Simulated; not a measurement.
# CsSnBr3, point defects

Start from a 10-atom supercell of CsSnBr₃ in the cubic perovskite structure (space group Pm-3m, No. 221) at its relaxed geometry.

```
CELL_PARAMETERS angstrom
      5.76446    -5.76446     0.00000
      0.00000     5.76446    -5.76446
      0.00000     5.76446     5.76446
ATOMIC_POSITIONS crystal
  Cs 0.00000 0.00000 0.00000
  Cs 0.00000 0.50000 0.50000
  Sn 0.50000 0.25000 0.75000
  Sn 0.50000 0.75000 0.25000
  Br 0.00000 0.00000 0.50000
  Br 0.00000 0.50000 0.00000
  Br 0.50000 0.50000 0.50000
  Br 0.50000 0.00000 0.00000
  Br 0.50000 0.00000 0.50000
  Br 0.50000 0.50000 0.00000
```

One neutral defect a cell, atoms relaxed at fixed cell.

Calculations: PBEsol, no SOC, earlier PAW set.

```json
[
 {"change": "perfect supercell", "largest displacement of a host atom from its site in the perfect cell": "–", "pressure": "0.0 GPa"},
 {"change": "H interstitial (started 2.45 Å from the nearest host atom)", "largest displacement of a host atom from its site in the perfect cell": "0.48 Å", "pressure": "-0.1 GPa"},
 {"change": "Cs vacancy", "largest displacement of a host atom from its site in the perfect cell": "0.27 Å", "pressure": "-1.3 GPa"},
 {"change": "Cs on a Sn site (antisite)", "largest displacement of a host atom from its site in the perfect cell": "0.97 Å", "pressure": "2.2 GPa"},
 {"change": "Cs on a Br site (antisite)", "largest displacement of a host atom from its site in the perfect cell": "1.91 Å", "pressure": "1.2 GPa"},
 {"change": "Cd on a Sn site", "largest displacement of a host atom from its site in the perfect cell": "0.09 Å", "pressure": "-1.6 GPa"}
]
```

Other magnetic orders, which the real material may have, were not ruled out. The cell is small, so the values are those of an ordered compound at a high defect concentration; dilute-limit values will differ. A case with no gap was solved on a k-mesh chosen for an insulator, which is coarse for it. Starting moments died away, wholly or in part, for Cs vacancy, Cs on a Br site (antisite) and Cd on a Sn site; another magnetic solution may exist. Many cubic perovskites are stable only at high temperature; tilts and polar distortions were not tested.
